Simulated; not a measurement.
The reference is Al in the fcc (Cu type) structure (space group Fm-3m, No. 225; a = 4.041 Å; relaxed with 0.1 eV smearing). Axes: x, y, z lie along the cube axes.

(Cell as relaxed with PBE.)

Levels (PAW, earlier PAW set): PBE (420 eV, scalar-relativistic without spin-orbit coupling); r2SCAN (500 eV, spin-orbit coupling left out).

Each level relaxes its own structure.

```csv
base,PBE,r2SCAN
volume per atom,16.49 Å³,15.91 Å³
lattice parameter a,404.1 pm,399.2 pm
band gap,zero,zero
```

Now apply this change: a pure shear with ε_yz = ε_zy = -0.0143; the atoms relax in the strained cell.

```csv
quantity,PBE,r2SCAN
energy relative to the base (free energy F),+1.2 meV/atom,+1.7 meV/atom
"pressure (mean of the normal stresses, compression positive)",0.1 GPa,0.1 GPa
shortest interatomic distance,281.6 pm,278.3 pm
```

PBE's energy relative to the base lies 0.5 meV/atom below r2SCAN's; PBE's shortest interatomic distance lies 3.37 pm above r2SCAN's (1.2 %); the two agree on the pressure. Neither level is exact; r2SCAN is the comparison here, not a measurement.

No phonon test of stability was made.
